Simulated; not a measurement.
Starting structure for a constructed model of the (111) surface of fcc Rh, a pseudomorphic layer of Cu in the other hollow (bottom of the slab: a bare face, its two planes held).

```
CELL_PARAMETERS angstrom
      2.70822     0.00000     0.00000
     -1.35411     2.34539     0.00000
      0.00000     0.00000    29.50000
ATOMIC_POSITIONS crystal
  Rh 0.33333 0.66667 0.27202
  Rh 0.66667 0.33333 0.34697
  Rh 0.00000 0.00000 0.42193
  Rh 0.33333 0.66667 0.49689
  Rh 0.66667 0.33333 0.57185
  Rh 0.00000 0.00000 0.64681
  Cu 0.66667 0.33333 0.72798
```

The numbers are results of PBE (plane waves to 420 eV, PAW), not measurements.

Slab: 7 atoms, 13.5 Å thick at the start with caps and adatoms (thin: gaps and levels are the slab's own); k 16x16x1, smearing 0.1 eV, dipole-corrected; 2 atoms held, the rest relaxed; start symmetry kept, larger cells not searched; no spin, no spin-orbit, no U. Held atoms (counted from 1): 1, 2.

Q: Which atoms move most when this structure relaxes, how far, and what energy is gained?

A: the energy falls by 0.14 eV. In PBE it lies 0.03 eV a 1x1 cell over the lowest computed structure of the same composition (a pseudomorphic layer of Cu in the host's stacking). Moves over a fifth of the largest (Å, atoms counted from 1):

```json
[
 {"atom": "Cu7", "Δx": "0.00", "Δy": "0.00", "Δz": "-0.31"}
]
```

Path of the relaxation:

```json
[
 {"step": "1", "E − E_final (eV)": "0.145", "largest force component (eV/Å)": "0.820"},
 {"step": "2", "E − E_final (eV)": "0.011", "largest force component (eV/Å)": "0.161"},
 {"step": "3", "E − E_final (eV)": "0.001", "largest force component (eV/Å)": "0.055"},
 {"step": "4", "E − E_final (eV)": "0.000", "largest force component (eV/Å)": "0.008"}
]
```
